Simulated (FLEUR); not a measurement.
## Short convergence ladders for a (001) slab of Os (cut from a parent of space group no. 194; 4 atoms in the cell)

```xyz
4
Lattice="2.7163 0.0000 0.0000 -1.3582 2.3524 0.0000 0.0000 0.0000 20.4476" Properties=species:S:1:pos:R:3 pbc="T T T"
Os     1.3582     0.7841     7.0000
Os     0.0000     1.5683     9.1492
Os     1.3582     0.7841    11.2984
Os     0.0000     1.5683    13.4476
```

Base method: PBE, all-electron FLAPW (FLEUR, film geometry), scalar-relativistic valence.

Base settings: Kmax = 3.4 1/bohr; GmaxXC = 13.6 1/bohr; xcFunctional = pbe; jspins = 1; l_soc = F; mode = hist; fermiSmearingEnergy = 0.00367493 Htr; mesh (inpgen div1-3) = 6 6 1; inpgen gamma flag = true; Gmax = 13.6 1/bohr.

Core times come from one kind of shared machine, to one figure; runs under 30 s give none.

**The basis cutoff**

Moved along: Gmax, GmaxXC.

The mesh stays at the base's, so the ladder's end is converged at best in this setting alone.

Only quantities that move along the ladder and can be compared are tabulated.

| Kmax | free energy less the last step's (meV/atom) | largest difference of a force vector from the last step's (eV/Å) | core time / last (rough) |
|---|---|---|---|
| 2.4 1/bohr | 11652.19 | 5.974 | 0.3 |
| 2.63 1/bohr | 5389.67 | 1.261 | 0.4 |
| 2.84 1/bohr | 2373.28 | 0.055 | 0.4 |
| 3.13 1/bohr | 680.07 | 0.019 | 0.4 |
| 3.4 1/bohr | 240.56 | 0.105 | 0.6 |
| 3.72 1/bohr | 72.79 | 0.065 | 0.5 |
| 4.16 1/bohr | 12.23 | 0.020 | 1 |
| 4.81 1/bohr | 0.00 | 0.000 | 1 |

Coarsest Kmax that holds the forces within 0.01 eV/Å: not settled: the last two steps still differ by 0.020 eV/Å, over half the tolerance, so the ladder does not show it.

Coarsest Kmax that holds the free energy within 5 meV/atom: not settled: the last two steps still differ by 12 meV/atom, over half the tolerance, so the ladder does not show it.

**The setting dTilda**

The mesh stays at the base's, so the ladder's end is converged at best in this setting alone.

Only quantities that move along the ladder and can be compared are tabulated.

| dTilda | free energy less the last step's (meV/atom) | largest difference of a force vector from the last step's (eV/Å) | core time / last (rough) |
|---|---|---|---|
| 19.66 bohr | 135.17 | 0.318 | 1 |
| 20.66 bohr | 67.01 | 0.014 | 1 |
| 21.66 bohr | 42.71 | 0.031 | 0.7 |
| 22.66 bohr | 25.44 | 0.005 | 1 |
| 24.66 bohr | 0.00 | 0.000 | 1 |

Coarsest dTilda that holds the free energy within 5 meV/atom: not settled: the last two steps still differ by 25 meV/atom, over half the tolerance, so the ladder does not show it.

Coarsest dTilda that holds the forces within 0.02 eV/Å of the last step, with all finer ones: 22.66 bohr; the step before is off by 0.031 eV/Å.

On the base run: the starting cell has typed, rounded lattice constants, without a prior relaxation at this level. The slab is cut from that crystal, and its faces are unrelaxed. Its lattice was rescaled by up to half a per cent. Spin polarisation is off. Values depend on the basis (sphere radii, cutoffs, local orbitals), which need not be converged.
